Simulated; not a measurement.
```
CELL_PARAMETERS angstrom
      0.00000     5.75474     5.78295
      5.79875     0.00000     5.78295
      5.79875     5.75474     0.00000
ATOMIC_POSITIONS crystal
  Al 0.00152 0.99848 0.00152
  Al 0.99848 0.00152 0.49848
  Ge 0.99191 0.50809 0.99191
  Ge 0.00809 0.49191 0.50809
  Ge 0.50809 0.99191 0.00809
  Ge 0.49191 0.00809 0.49191
  Al 0.49848 0.50152 0.99848
  Al 0.50152 0.49848 0.50152
  As 0.12695 0.12695 0.12305
  Ge 0.11830 0.11830 0.63170
  As 0.12305 0.62305 0.12695
  Ge 0.13170 0.63170 0.61830
  Ge 0.63170 0.13170 0.11830
  As 0.62305 0.12305 0.62695
  Ge 0.61830 0.61830 0.13170
  As 0.62695 0.62695 0.62305
```

The mixing enthalpy is taken against the end members in the zinc blende type, relaxed in the same cell and mesh.

Methods: PBE (plane waves to 420 eV, PAW); HSE06 (plane waves to 420 eV, PAW). Geometries and values that name no level are of the first. No spin–orbit coupling; PBE gaps are too small against experiment. Its k-point mesh 4×4×4, Fermi–Dirac width 0.01 eV. HSE06 ran on meshes of its own (3×3×3); its edges and gaps are taken over the mesh and over extra points off it, mostly where PBE has its edges.

### Question
Give the composition and order of this alloy cell, and its volume, bond lengths, mixing enthalpy and gap.

### Answer
A 16-atom cell of (Al,Ge)(As,Ge) started in the zinc blende structure, site fractions Al 0.500, Ge 0.500, As 0.500, Ge 0.500, short-range order -0.33 among the nearest mixed sites (0 is random, a negative value favours unlike neighbours), space group P222_1 at the end, an ordered arrangement that its symmetry holds.
| Quantity | Result |
|---|---|
| volume per atom | 24.12 Å³ |
| Al–Ge bonds (within 1.22 times the sum of covalent radii) | 2.469 Å on average, from 2.469 to 2.469 (8) |
| Al–As bonds (within 1.22 times the sum of covalent radii) | 2.505 Å on average, from 2.505 to 2.505 (8) |
| As–Ge bonds (within 1.22 times the sum of covalent radii) | 2.544 Å on average, from 2.544 to 2.544 (8) |
| Ge–Ge bonds (within 1.22 times the sum of covalent radii) | 2.497 Å on average, from 2.497 to 2.497 (8) |
| mixing enthalpy per site of the first mixed sublattice | 299 meV |
| departure of the mean lattice parameter from Vegard's line | +0.6 % |
| PBE gap over the mesh and listed points off it | closed or nearly so |
| HSE06 gap (3×3×3 mesh) | 0.20 eV |
